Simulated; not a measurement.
Structure of amorphous Ge$_{20}$O$_{40}$ (periodic cell): The frame is taken from the quench, at a set temperature of 300 K (mean kinetic temperature of the stretch 316 K), run with the CHGNet potential and a short-range wall. O atoms were pushed apart under 1.9 Å during the dynamics, to hinder bonds among them. The volume is set by the preparation, not predicted. It is a model cell: composition and starting density were chosen by hand, and all elements were melted together. The stretch lasted under a few ps.

```
CELL_PARAMETERS angstrom
      9.96360     0.00000     0.00000
      0.00000     9.96360     0.00000
      0.00000     0.00000     9.96360
ATOMIC_POSITIONS crystal
  Ge 0.29614 0.31066 0.21209
  Ge 0.04970 0.00734 0.93951
  Ge 0.40671 0.56830 0.41245
  Ge 0.10825 0.46365 0.97041
  Ge 0.78870 0.39015 0.30889
  Ge 0.35703 0.88608 0.48323
  Ge 0.58295 0.05890 0.38431
  Ge 0.57434 0.32682 0.85272
  Ge 0.81918 0.60167 0.57079
  Ge 0.63122 0.86498 0.63535
  Ge 0.74935 0.85708 0.95727
  Ge 0.50585 0.76289 0.19034
  Ge 0.14387 0.05266 0.62611
  Ge 0.18427 0.75080 0.09403
  Ge 0.57579 0.35395 0.53943
  Ge 0.24919 0.25111 0.83082
  Ge 0.59569 0.22753 0.13985
  Ge 0.02892 0.59527 0.34889
  Ge 0.82352 0.53503 0.87521
  Ge 0.05963 0.26602 0.40412
  O  0.20508 0.42254 0.11372
  O  0.53033 0.62033 0.28517
  O  0.40078 0.33163 0.87229
  O  0.10164 0.72470 0.25665
  O  0.61009 0.24201 0.40606
  O  0.41439 0.20964 0.12412
  O  0.36286 0.73541 0.09046
  O  0.90221 0.25260 0.31767
  O  0.93671 0.43489 0.98285
  O  0.74092 0.44703 0.48648
  O  0.68333 0.69473 0.62930
  O  0.04031 0.17005 0.54761
  O  0.12610 0.64357 0.97003
  O  0.15628 0.41074 0.80728
  O  0.65820 0.08214 0.22340
  O  0.41436 0.06621 0.47014
  O  0.10218 0.43609 0.41054
  O  0.95933 0.67505 0.49728
  O  0.68866 0.95964 0.49277
  O  0.45699 0.84849 0.63011
  O  0.65402 0.22121 0.96547
  O  0.66997 0.91169 0.80725
  O  0.13816 0.16981 0.96243
  O  0.18818 0.91853 0.51354
  O  0.89614 0.53771 0.71046
  O  0.04987 0.97696 0.75803
  O  0.62581 0.82489 0.07928
  O  0.28388 0.13975 0.70038
  O  0.17141 0.92057 0.03140
  O  0.18575 0.19926 0.30303
  O  0.30165 0.70325 0.44550
  O  0.65421 0.48515 0.87426
  O  0.87897 0.53697 0.27087
  O  0.47028 0.49392 0.56912
  O  0.37321 0.41189 0.33531
  O  0.66934 0.38321 0.17910
  O  0.88814 0.96712 0.00304
  O  0.82847 0.69458 0.94461
  O  0.61210 0.26981 0.68957
  O  0.48473 0.88715 0.31348
```

Method: PBE, scalar-relativistic without spin-orbit coupling (plane waves to 420 eV, PAW). Sampling: the zone centre alone; Fermi-Dirac width 0.02 eV; no spin polarisation.

Problem. What static pressure (without the ions' kinetic part) does the frame have on this sampling and cutoff?

Solution. -7.7 kbar

Problem. Which atoms bear the largest forces, and how large is the r.m.s. force component?

Solution. Ge7 (2.90 eV/Å along [-0.74, -0.53, 0.41]), Ge6 (2.27 eV/Å along [0.94, 0.00, -0.35]), O37 (2.19 eV/Å along [0.04, 0.99, 0.12]), O45 (2.03 eV/Å along [0.08, -0.54, 0.84]), O44 (1.95 eV/Å along [-0.65, 0.58, 0.50]), O22 (1.93 eV/Å along [0.23, -0.70, 0.68]), O29 (1.88 eV/Å along [-0.94, 0.12, -0.31]), Ge17 (1.79 eV/Å along [-0.05, -0.62, -0.78]). The r.m.s. component is 0.71 eV/Å.
